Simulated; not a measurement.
The reference is SrCrO₃ in the cubic perovskite structure (space group Pm-3m, No. 221; a = 3.789 Å; ferromagnetic; a cell from a computed database, its experimental status unchecked).

Calculations: plane-wave PAW DFT at the PBEsol level (unnamed code 420 eV), scalar-relativistic without spin-orbit coupling.

Base values:

| Property | Value |
|---|---|
| Space group | Pm-3m (No. 221) |
| Magnetic state | ferromagnetic |
| Shortest interatomic distance | 1.894 Å |
| Largest site moment | 1.43 μB |

The change: the Cr moments start antiparallel in a 10-atom cell (cell doubled with q = (0, 0, 1/2) in the reciprocal basis of the base), and the cell is relaxed again.

Starting cell:

```
SrCrO3
1.0
   -3.78867     0.00000     0.00000
    0.00000    -3.78867     0.00000
    0.00000     0.00000     7.57734
Sr Cr O
2 2 6
Direct
  0.50000   0.50000   0.25000
  0.50000   0.50000   0.75000
  0.00000   0.00000   0.00000
  0.00000   0.00000   0.50000
  0.50000   0.00000   0.00000
  0.50000   0.00000   0.50000
  0.00000   0.50000   0.00000
  0.00000   0.50000   0.50000
  0.00000   0.00000   0.25000
  0.00000   0.00000   0.75000
```

The run started spin-polarised.

Task: What happens to the space group?

Result: The space group (of the atoms, moments ignored) becomes P4/mmm (No. 123) (base: Pm-3m (No. 221)).

Task: What happens to the magnetic state?

Result: The magnetic state goes from ferromagnetic to antiferromagnetic (moments cancel).

Task: How does this affect the energy relative to the base?

Result: The energy decreases by 0.02 eV/atom.

Task: What happens to the shortest interatomic distance?

Result: The shortest interatomic distance drops by 0.007 Å to 1.887 Å.

Task: Predict the new largest site moment.

Result: The largest site moment falls by 0.09 μB, from 1.43 μB to 1.34 μB.

Other magnetic orders, which the real material may have, were not ruled out. Whether these cells are dynamically stable was not tested. No Hubbard U is applied, and correlation can decide whether such a compound is a metal. Many cubic perovskites are stable only at high temperature; tilts and polar distortions were not tested.
